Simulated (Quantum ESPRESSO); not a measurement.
## A self-consistent single point of Pt3W (I4/mmm, 4 atoms in the cell) with Quantum ESPRESSO

Level of theory: PBEsol, SSSP 1.1.2 efficiency (PBE) pseudopotentials (plane waves; Quantum ESPRESSO).

Input as run:

```fortran
&CONTROL
 calculation = 'scf'
 prefix = 'run'
 outdir = './tmp/'
 pseudo_dir = './'
 tprnfor = .true.
 tstress = .true.
/
&SYSTEM
 ibrav = 0
 nat = 4
 ntyp = 2
 ecutwfc = 40
 ecutrho = 320
 occupations = 'smearing'
 smearing = 'fd'
 degauss = 0.0073499
 input_dft = 'pbesol'
/
&ELECTRONS
 conv_thr = 1.0d-10
 mixing_beta = 0.3
/
ATOMIC_SPECIES
Pt   195.0840  pt_pbe_v1.4.uspp.F.UPF
W    183.8400  W_pbe_v1.2.uspp.F.UPF
ATOMIC_POSITIONS {bohr}
Pt    0.00000000    3.68100697    3.79678104
Pt    3.68100697    0.00000000    3.79678104
Pt    0.00000000    0.00000000    7.59356208
W     0.00000000    0.00000000    0.00000000
K_POINTS {automatic}
8 8 8  0 0 0
CELL_PARAMETERS {angstrom}
  -1.94790500     1.94790500     4.01834000
   1.94790500    -1.94790500     4.01834000
   1.94790500     1.94790500    -4.01834000
```

Log, with long lists cut:

```
     Message from routine setup:
     using ibrav=0 with symmetry is DISCOURAGED, use correct ibrav instead
     G-vector sticks info
     --------------------
     sticks:   dense  smooth     PW     G-vecs:    dense   smooth      PW
     Sum        2019    1003    363                39739    13995    3027

     bravais-lattice index     =            0
     lattice parameter (alat)  =       9.2066  a.u.
     unit-cell volume          =     411.5654 (a.u.)^3
     number of atoms/cell      =            4
     number of atomic types    =            2
     number of electrons       =        62.00
     number of Kohn-Sham states=           37
     kinetic-energy cutoff     =      40.0000  Ry
     charge density cutoff     =     320.0000  Ry
     scf convergence threshold =      1.0E-10
     mixing beta               =       0.3000
     number of iterations used =            8  plain     mixing
     Exchange-correlation= PBESOL
                           (   1   4  10   8   0   0   0)

     crystal axes: (cart. coord. in units of alat)
               a(1) = (  -0.399822   0.399822   0.824794 )
               a(2) = (   0.399822  -0.399822   0.824794 )
               a(3) = (   0.399822   0.399822  -0.824794 )

     reciprocal axes: (cart. coord. in units 2 pi/alat)
               b(1) = (  0.000000  1.250557  0.606212 )
               b(2) = (  1.250557  0.000000  0.606212 )
               b(3) = (  1.250557  1.250557  0.000000 )

     ./pt_pbe_v1.4.uspp.F.UPF
     Pseudo is Ultrasoft + core correction, Zval = 16.0
     Using radial grid of  985 points,  6 beta functions with:
     Q(r) pseudized with  8 coefficients,  rinner =    1.300   1.300   1.300
                                                       1.300   1.300

     ./W_pbe_v1.2.uspp.F.UPF
     Pseudo is Ultrasoft + core correction, Zval = 14.0
     Using radial grid of  923 points,  8 beta functions with:
     Q(r) pseudized with  6 coefficients,  rinner =    1.350   1.350   1.350
                                                       1.350   1.350   1.350
                                                       1.350

     atomic species   valence    mass     pseudopotential
     Pt               16.00   195.08400     Pt( 1.00)
     W                14.00   183.84000     W ( 1.00)

     16 Sym. Ops., with inversion, found

   Cartesian axes

     site n.     atom                  positions (alat units)
         1        Pt     tau(   1) = (   0.0000000   0.3998219   0.4123969  )
         2        Pt     tau(   2) = (   0.3998219   0.0000000   0.4123969  )
         3        Pt     tau(   3) = (   0.0000000   0.0000000   0.8247939  )
         4        W      tau(   4) = (   0.0000000   0.0000000   0.0000000  )

     number of k points=    59  Fermi-Dirac smearing, width (Ry)=  0.0073
                       cart. coord. in units 2pi/alat
        k(    1) = (   0.0000000   0.0000000   0.0000000), wk =   0.0039062
        k(    2) = (   0.1563196   0.1563196   0.0000000), wk =   0.0156250
        k(    3) = (   0.3126392   0.3126392   0.0000000), wk =   0.0156250
   [... 56 lines left out ...]

     Dense  grid:    39739 G-vectors     FFT dimensions: (  54,  54,  54)

     Smooth grid:    13995 G-vectors     FFT dimensions: (  40,  40,  40)

     Initial potential from superposition of free atoms

     starting charge      60.3996, renormalised to      62.0000

     negative rho (up, down):  6.293E-01 0.000E+00

     Self-consistent Calculation

     iteration #  1     ecut=    40.00 Ry     beta= 0.30
     Davidson diagonalization with overlap
     ethr =  1.00E-02,  avg # of iterations =  2.0

     negative rho (up, down):  6.033E-01 0.000E+00

     total energy              =    -788.49498660 Ry
     estimated scf accuracy    <       5.69986362 Ry

     iteration #  2     ecut=    40.00 Ry     beta= 0.30
     Davidson diagonalization with overlap
     ethr =  9.19E-03,  avg # of iterations =  2.0

     negative rho (up, down):  6.015E-01 0.000E+00

     total energy              =    -789.64926793 Ry
     estimated scf accuracy    <       3.04060231 Ry

     iteration #  3     ecut=    40.00 Ry     beta= 0.30
     Davidson diagonalization with overlap
     ethr =  4.90E-03,  avg # of iterations =  1.7

     negative rho (up, down):  5.913E-01 0.000E+00

     total energy              =    -789.74990794 Ry
     estimated scf accuracy    <       0.27836539 Ry

   [... 10 blocks of this kind left out ...]

     iteration # 14     ecut=    40.00 Ry     beta= 0.30
     Davidson diagonalization with overlap
     ethr =  1.29E-12,  avg # of iterations =  2.0

     negative rho (up, down):  5.894E-01 0.000E+00

     total energy              =    -789.84450005 Ry
     estimated scf accuracy    <          1.1E-10 Ry

     iteration # 15     ecut=    40.00 Ry     beta= 0.30
     Davidson diagonalization with overlap
     ethr =  1.85E-13,  avg # of iterations =  2.0

     negative rho (up, down):  5.894E-01 0.000E+00

     End of self-consistent calculation

          k = 0.0000 0.0000 0.0000 (  1759 PWs)   bands (ev):

   -51.8688 -30.4100 -30.4100 -30.3754 -30.2634 -30.1994 -30.1994 -30.0763
   -30.0763 -29.9392 -16.1385 -16.0330 -16.0330  12.3336  15.4853  16.0429
    16.7063  17.1179  17.9507  17.9507  18.3576  18.3576  18.8624  19.5321
    19.5321  20.2573  20.6237  21.4242  22.7085  23.0442  24.0658  24.1758
    24.3823  24.3823  26.0046  29.5364  31.0547

          k = 0.1563 0.1563 0.0000 (  1761 PWs)   bands (ev):

   -51.8687 -30.4226 -30.3717 -30.3599 -30.2824 -30.2283 -30.1874 -30.0873
   -30.0704 -29.9424 -16.1388 -16.0409 -16.0347  12.7725  15.7835  16.3510
    16.9731  17.3847  17.5194  17.8418  18.2418  18.4522  19.0757  19.4108
    19.4818  20.3770  20.6682  21.1676  22.0507  22.5476  22.8534  23.6601
    24.2904  24.9110  26.7924  28.8062  29.5763

   [... 57 blocks of this kind left out ...]

     the Fermi energy is    22.9398 ev

!    total energy              =    -789.84450005 Ry
     estimated scf accuracy    <          7.6E-12 Ry
     smearing contrib. (-TS)   =      -0.00670629 Ry
     internal energy E=F+TS    =    -789.83779376 Ry

     The total energy is F=E-TS. E is the sum of the following terms:
     one-electron contribution =     -76.02976293 Ry
     hartree contribution      =      89.89750387 Ry
     xc contribution           =    -210.45513184 Ry
     ewald contribution        =    -593.25040286 Ry

     convergence has been achieved in  15 iterations

     negative rho (up, down):  5.894E-01 0.000E+00

     Forces acting on atoms (cartesian axes, Ry/au):

     atom    1 type  1   force =     0.00000000    0.00000000    0.00000000
   [... zero for the other atoms too ...]

     Total force =     0.000000     Total SCF correction =     0.000000

     negative rho (up, down):  5.894E-01 0.000E+00
          total   stress  (Ry/bohr**3)                   (kbar)     P=      -66.86
  -0.00045034   0.00000000   0.00000000          -66.25        0.00        0.00
   0.00000000  -0.00045034   0.00000000            0.00      -66.25        0.00
   0.00000000   0.00000000  -0.00046275            0.00        0.00      -68.07

   JOB DONE.
```

The run converged in 15 iterations.

The starting cell comes from a database of computed structures (which also holds hypothetical and non-ambient phases and stackings), without a prior relaxation at this level. Spin polarisation is off. With a pressure of about -7 GPa the cell is away from its equilibrium volume at this level.

Cost on one core of a shared machine: roughly 3 min.
